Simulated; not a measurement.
**CsPbCl3: biaxial strain −2.50 %, plane normal [111], relaxed out of plane**

Start from CsPbCl3 in the cubic perovskite structure (space group Pm-3m, No. 221; a = 5.736 Å). Axes: x, y, z lie along the cube axes.

The change: compressive biaxial strain of 2.50 % in the plane normal to [111], as in epitaxy on a mismatched substrate; the out-of-plane cell vector and the atoms relax.

All numbers come from plane-wave PAW DFT at the PBE level (unnamed code 420 eV), scalar-relativistic without spin-orbit coupling. Γ-centred 6×6×6 mesh, Fermi–Dirac width 0.05 eV.

```csv
quantity,base,changed,shift
volume per atom,37.74 Å³,37.06 Å³,-0.68 Å³
space group,Pm-3m (No. 221),R-3m (No. 166),–
energy relative to the base (free energy F),0 meV/atom,+3.5 meV/atom,+3.5 meV/atom
band gap,2.21 eV,2.08 eV,-0.13 eV
gap character,–,direct at T,–
out-of-plane strain,–,+3.31 %,–
ratio −ε⊥/ε∥,–,1.32,–
mean in-plane stress (compression positive),–,+0.6 GPa,–
```

Spin-orbit coupling, missing from the scalar runs, can matter with Pb. Whether these cells are dynamically stable was not tested. Many cubic perovskites are stable only at high temperature; tilts and polar distortions were not tested. This is not the structure that CsPbCl3 has at room temperature and ambient pressure. Labels are those of the standard path for the cell's own space group.
